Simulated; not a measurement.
Structure of amorphous Ga26O36 (periodic cell):

```
CELL_PARAMETERS angstrom
      9.22695     0.00000     0.00000
      0.00000     9.22695     0.00000
      0.00000     0.00000     9.22695
ATOMIC_POSITIONS crystal
  Ga 0.84027 0.01401 0.89283
  Ga 0.74588 0.07510 0.20968
  Ga 0.59331 0.34057 0.64563
  Ga 0.05777 0.32956 0.93923
  Ga 0.51735 0.84672 0.03465
  Ga 0.10812 0.60567 0.66888
  Ga 0.31925 0.24899 0.77233
  Ga 0.78542 0.49395 0.91937
  Ga 0.61757 0.45955 0.24987
  Ga 0.54240 0.16540 0.35364
  Ga 0.00824 0.84197 0.39149
  Ga 0.45666 0.48249 0.97164
  Ga 0.82677 0.02997 0.55229
  Ga 0.30864 0.42935 0.46926
  Ga 0.60880 0.80933 0.39227
  Ga 0.26179 0.33224 0.18272
  Ga 0.94635 0.23063 0.27122
  Ga 0.78477 0.67671 0.66567
  Ga 0.99534 0.71437 0.99220
  Ga 0.53175 0.99644 0.68498
  Ga 0.91066 0.30589 0.65336
  Ga 0.15610 0.08700 0.54681
  Ga 0.43819 0.67221 0.70969
  Ga 0.20424 0.91340 0.85853
  Ga 0.90089 0.57657 0.31572
  Ga 0.31019 0.97388 0.22291
  O  0.17642 0.95822 0.37024
  O  0.14871 0.70854 0.84154
  O  0.96604 0.50064 0.01394
  O  0.32713 0.93839 0.02359
  O  0.64564 0.41681 0.03433
  O  0.99618 0.20259 0.48193
  O  0.18530 0.09137 0.76057
  O  0.00267 0.72214 0.21883
  O  0.16499 0.43220 0.33244
  O  0.81765 0.69208 0.86815
  O  0.49827 0.67965 0.92330
  O  0.90034 0.21260 0.85067
  O  0.41991 0.47181 0.17588
  O  0.60295 0.71169 0.58197
  O  0.28754 0.60780 0.57257
  O  0.00639 0.93313 0.58303
  O  0.94709 0.65166 0.52281
  O  0.53014 0.99719 0.48337
  O  0.35983 0.16696 0.25792
  O  0.00747 0.92017 0.95880
  O  0.73469 0.94865 0.72342
  O  0.06751 0.41385 0.72959
  O  0.38304 0.87004 0.73558
  O  0.46157 0.46201 0.75513
  O  0.76264 0.45951 0.70909
  O  0.27785 0.35137 0.94865
  O  0.82376 0.39642 0.29655
  O  0.74156 0.21425 0.57239
  O  0.69729 0.64288 0.29727
  O  0.47852 0.84794 0.23738
  O  0.29070 0.25127 0.56791
  O  0.52084 0.37462 0.44236
  O  0.79746 0.91682 0.37842
  O  0.08889 0.23706 0.12217
  O  0.69105 0.96919 0.03519
  O  0.51264 0.18175 0.76485
```

The numbers are results of PBE, scalar-relativistic without spin-orbit coupling (plane waves to 420 eV, PAW), not measurements. Neutral PBE cell, relaxed at the zone centre alone; sampling for pressure and energy: a 2×2×2 Γ-centred mesh; Fermi-Dirac width 0.02 eV; no spin polarisation. The usual formal charges leave 6 electrons over, so the level spacing at the Fermi energy parts defect or band states and needn't be the band gap.

Preparation: random packing, a CHGNet melt and quench, and a DFT relaxation. O atoms were pushed apart under 1.9 Å during the dynamics, to hinder bonds among them. The hot cell started wider than the set density and was brought back towards it in steps. It is the lowest in DFT energy of 2 quenches. It is a model cell: composition and starting density were chosen by hand, and all elements were melted together. No dispersion term was used. Its density started from a set value of 5.17 and ended at 5.05 g/cm³. The simulated quench (nominally 280 K/ps over its main leg) is rapid and tends to freeze in more defects than a deposited or slowly cooled glass has. One small periodic cell is one sample of the glass; other quenches scatter about these values. The volume was free in the relaxation, at fixed shape.

Question: Give the pressure, the energy against reference phases and the spacing of the highest filled and lowest empty levels.

Answer: 
```yaml
Pressure on a 2×2×2 Γ-centred mesh: 0.07 GPa
Largest force and stress component on that mesh (the relaxation ran on the zone centre alone): 0.21 eV/Å and 2.2 GPa
Energy relative to beta Ga2O3 + alpha gallium (lowest mix at this level among the phases computed, not always the ambient ones): 0.169 eV/atom
Level spacing at the Fermi energy on a 2×2×2 Γ-centred mesh (PBE): within the smearing (under twice its width)
```

Question: At PBE and the zone centre, how localised are the states just below and above the Fermi level (participation number: the atoms over which a state spreads)?

Answer: The highest filled state is spread over 50.1 atoms' worth, largest on Ga2, with weights by element (charge in smoothed Voronoi cells) O 0.52, Ga 0.48. The lowest empty state is spread over 28.5 atoms' worth, largest on Ga2, with weights by element (charge in smoothed Voronoi cells) Ga 0.50, O 0.50.

The spare electrons fill defect levels or the bottom of the conduction band, and on the 2×2×2 mesh the levels at the Fermi energy are partly filled. At the zone centre alone, levels are either full or empty, with 1.76 eV between them, so that spacing is an effect of the sampling and no band gap of the glass.

Bonds are counted up to Ga-Ga 2.68 Å, Ga-O 2.44 Å, O-O 1.58 Å. Two cations that share two anions don't count as bonded, nor two that share one unless they lie closer than Ga-Ga 2.61 Å.
